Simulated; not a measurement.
A stack in vacuum: Co-slab (√7×√7) on WSe2 (2×2), started at parallel, shifted by (2/3,1/3) (WSe2 trigonal-prismatic (1H); layers strained to one cell; started ferromagnetic); the local minimum reached from a spacing of 2.9 Å, and another start can end elsewhere.

Calculation: PBE+D3(BJ) (plane waves to 420 eV, PAW). No spin–orbit coupling; with elements this heavy it can move edges by tenths of an eV. Its k-point mesh 6×6×1, Fermi–Dirac width 0.05 eV. A dipole correction is on.

Predict its spacing, binding and band alignment.

The gap between facing atomic planes is 2.28 Å and the step of the vacuum level across the stack (top less bottom) is +0.81 eV. The in-plane strain of Co-slab against the same thin slab relaxed alone comes out as +1.6 % and the interaction energy of the frozen layers is -90.5 meV/Å². The interaction energy without the D3 term at this geometry is -23.0 meV/Å², the work functions of the lower and upper faces is 4.17 and 4.99 eV and the estimate of the barrier from a rigid shift of the sheet's edges is withheld, since binding this strong or this close can mix the sheet's bands with the metal's. The work function of the free Co-slab face comes out as 4.95 eV and the electron barrier by the Schottky–Mott rule, from the layers frozen as in the stack is 1.51 eV.
